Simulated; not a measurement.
Consider GaAs in the zinc blende structure (space group F-43m, No. 216; a = 5.666 Å).

The change: a hydrostatic pressure of 45 GPa.

Levels (PAW, earlier PAW set): r2SCAN (500 eV, without spin-orbit coupling); HSE06+SOC (420 eV, spin-orbit coupling included).

The geometry is relaxed with r2SCAN.

| Item | Result |
|---|---|
| r2SCAN band gap | 1.03 eV |
| r2SCAN valence-band top at Γ | 0.00, 0.00, 0.00 eV |

**Question.** What does HSE06+SOC give at this geometry for the band gap and valence-band top at Γ?

**Answer.** The band gap goes up by 0.14 eV to 1.17 eV; the valence-band top at Γ (three highest Kramers pairs, from the VBM) becomes 0.00, 0.00, -0.41 eV (r2SCAN: 0.00, 0.00, 0.00 eV). The threefold valence maximum splits by Δso ≈ 0.41 eV.

Single points use the geometry relaxed with r2SCAN. Their cutoffs differ, which shifts pressures a little. HSE06 gaps are upper bounds (no full band path). Differences between runs with and without spin-orbit coupling are approximate. Load acts through the strain it causes; cell and atoms are relaxed under it. Whether these cells are dynamically stable was not tested. Measured, GaAs leaves this structure (for a Cmcm phase) near 15 GPa (room temperature; as listed in arXiv:1906.07825).
